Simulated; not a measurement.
# Carrier properties of diamond-type Si stretched along [110] (symmetry lowered to Imma)

Input:

```
CELL_PARAMETERS angstrom
      0.01891     2.73331     2.70352
      2.73331     0.01891     2.70352
      2.75222     2.75222     0.00000
ATOMIC_POSITIONS crystal
  Si 0.24906 0.24906 0.25094
  Si 0.00094 0.00094 0.99906
```

Calculation: PBEsol with spin-orbit coupling, rigid bands (plane waves, PAW). Condition of this run: uniaxial stress along [110] of -2 GPa (compression positive) (the target of the relaxation). Cell: cell and atoms relaxed with PBEsol, then loaded as said.

```json
{
 "band_gap": "0.34 eV",
 "electron conductivity mass (300 K, dilute)": "0.24 (x), 0.24 (y), 1.30 (z) mₑ",
 "hole conductivity mass (300 K, dilute)": "0.43 (x), 0.43 (y), 0.34 (z) mₑ",
 "effective density of states N_c (300 K)": "1.2e19 cm⁻³",
 "effective density of states N_v (300 K)": "1.1e19 cm⁻³",
 "density_of_states_mass_electrons": "0.63 mₑ",
 "density_of_states_mass_holes": "0.56 mₑ",
 "Seebeck coefficient, n-type 1e19 cm⁻³, 300 K": "-259 μV/K",
 "Seebeck coefficient, p-type 1e19 cm⁻³, 300 K": "286 μV/K",
 "best p-type power factor at 300 K for τ = 10 fs (best of x, y and z, not of the in-plane principal axes; densities from 1e16 to 1e21 cm⁻³ tried, whether or not they can be reached)": "13.7 μW/(cm·K²) at 3e20 cm⁻³"
}
```

The masses are diagonal elements of the mass tensor on Cartesian axes. In the plane the principal axes are [110] and [1-10], along which the masses differ, though x and y are equal.

Rigid bands; masses and Seebeck coefficients take one relaxation time τ for all states and one kind of carrier; polarons and phonon drag are left out.
